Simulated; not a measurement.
Consider MnSi (space group P2_13, No. 198; ferromagnetic).

```xyz
8
Lattice="4.5182 0.0000 0.0000 0.0000 4.5182 0.0000 0.0000 0.0000 4.5182" Properties=species:S:1:pos:R:3 pbc="T T T"
Mn     0.6164     0.6164     0.6164
Mn     2.8755     1.6427     3.9018
Mn     3.9018     2.8755     1.6427
Mn     1.6427     3.9018     2.8755
Si     3.8187     3.8187     3.8187
Si     1.5596     2.9587     0.6996
Si     0.6996     1.5596     2.9587
Si     2.9587     0.6996     1.5596
```

Cartesian axes are those of the cell as printed.

Method: PBE, no spin-orbit coupling, earlier PAW set.

For the base:

The pressure comes out as 0.0 GPa and the magnetic state is ferromagnetic. The band gap is zero and the shortest interatomic distance is 4.307 bohr.

It is then changed as follows: uniaxial strain ε_xx = +1.10 %, all other strain components held at zero; the atoms relax in the strained cell.

Problem. What happens to the energy relative to the base, pressure, magnetic state, band gap and shortest interatomic distance?

Solution. The energy rises by 1.7 meV/atom; the pressure (mean of the normal stresses, compression positive) goes from zero to -2.2 GPa; the magnetic state stays ferromagnetic; the band gap remains zero; the shortest interatomic distance rises by 0.0125 bohr to 4.320 bohr.

The magnetic state is the one reached from the starting moments; the real material's order can differ, and small cells can't hold many antiferromagnetic ones. Without a gap, meshes like the base's 10×10×10 leave anisotropic stresses uncertain by several tenths of a GPa, and small strain energies with them. Whether these cells are dynamically stable was not tested.
